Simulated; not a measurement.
Several settings converged on MgTl (Pm-3m, 2 atoms in the cell)

```yaml
crystal:
  lattice:
    - [3.61961, 0.00000, 0.00000]
    - [0.00000, 3.61961, 0.00000]
    - [0.00000, 0.00000, 3.61961]
  atoms:
    - { symbol: Mg, position: [0.00000, 0.00000, 0.00000] }
    - { symbol: Tl, position: [0.50000, 0.50000, 0.50000] }
```

Base method: LDA (PW92), default PAW files made with PBE (plane waves).

Base settings: basis.ecutwfc = 30.9 Ry; kpoints.mp_grid.grid = 9 9 9; hamiltonian.xc = lda; hamiltonian.pseudopotentials = {kind: paw} (the program's default PAW files); scf.occupations.method = gaussian; scf.occupations.width = 0.0073 Ry.

The count of work is k-points × plane waves × bands × iterations; it is no time. Core times come from one kind of shared machine, to one figure; runs under 30 s give none.

**Zone-centre phonons against the cutoff**

In this ladder: phonons.method = dfpt.

The mesh stays at the base's, so the ladder's end is converged at best in this setting alone.

Frequencies are those of the unrelaxed cell, without the LO-TO term of polar crystals.

Only quantities that move along the ladder and can be compared are tabulated.

| basis.ecutwfc | highest zone-centre frequency (cm⁻¹) |
|---|---|
| 15.4 Ry | 120.4 |
| 18.4 Ry | 140.9 |
| 21.7 Ry | 139.2 |
| 26.1 Ry | 138.6 |
| 30.9 Ry | 138.5 |
| 37.1 Ry | 138.5 |
| 46.3 Ry | 138.5 |

Coarsest basis.ecutwfc that holds the highest zone-centre frequency within 2 cm⁻¹ of the last step, with all finer ones: 21.7 Ry; the step before is off by 2.4 cm⁻¹.

**The force threshold of a relaxation**

On MgTl (P4mm, 2 atoms in the cell): one atom moved by 0.15 angstrom.

In this ladder: relax = atoms.

The mesh stays at the base's, so the ladder's end is converged at best in this setting alone.

Only quantities that move along the ladder and can be compared are tabulated.

| relax.f_tol | free energy less the last step's (meV/atom) | largest force left (eV/Å) | relaxation steps |
|---|---|---|---|
| 0.2 eV/Å | 1.14 | 0.0837 | 2 |
| 0.1 eV/Å | 1.14 | 0.0837 | 2 |
| 0.05 eV/Å | 0.00 | 0.0023 | 3 |
| 0.03 eV/Å | 0.00 | 0.0024 | 3 |
| 0.02 eV/Å | 0.00 | 0.0024 | 4 |
| 0.01 eV/Å | 0.00 | 0.0024 | 4 |
| 0.005 eV/Å | 0.00 | 0.0024 | 4 |
| 0.002 eV/Å | 0.00 | 0.0000 | 5 |
| 0.001 eV/Å | 0.00 | 0.0000 | 5 |

Coarsest relax.f_tol that holds the largest force left within 0.005 eV/Å of the last step, with all finer ones: 0.05 eV/Å; the step before is off by 0.084 eV/Å.

Coarsest relax.f_tol that holds the free energy within 0.1 meV/atom of the last step, with all finer ones: 0.05 eV/Å; the step before is off by 1.1 meV/atom.

Two neighbours can agree and both be off: 0.2 eV/Å and 0.1 eV/Å differ by 0.00 meV/atom in the free energy, yet lie about 1.1 meV/atom from the last step.

**The size of a vacancy's supercell**

On MgTl (Pm-3m, 4 atoms in the cell), and larger cells.

Steps: 2 x 1 x 1 supercell, one Tl atom taken out, nothing relaxed; 2 x 2 x 1 supercell, one Tl atom taken out, nothing relaxed; and so on, with the mesh thinned roughly in proportion. A mesh of 9 can't be halved exactly, so the k-point density shifts a little between doubled and tripled directions; in a metal, part of the changes below may come from the mesh and not from the size.

Only quantities that move along the ladder and can be compared are tabulated.

| atoms | energy of the cell with the vacancy less the whole one (holds the removed atom on the program's zero: only its change counts) (eV) | count of work / last | core time / last (rough) |
|---|---|---|---|
| 4 | 11147.634 | 0.062 | – |
| 8 | 11147.550 | 0.17 | – |
| 16 | 11147.395 | 0.22 | – |
| 24 | 11147.443 | 0.59 | 0.4 |
| 36 | 11147.445 | 1.00 | 0.7 |
| 54 | 11147.492 | 1.0 | 1 |

Smallest size that holds the energy of the cell with the vacancy less the whole one (holds the removed atom on the program's zero: only its change counts) within 0.02 eV: not settled: the last two steps still differ by 0.047 eV, over half the tolerance, so the ladder does not show it.

On the base run: the starting cell comes from a database of computed structures (which also holds hypothetical and non-ambient phases and stackings), without a prior relaxation at this level. Its lattice was rescaled by up to half a per cent.

Keys are those of the program.
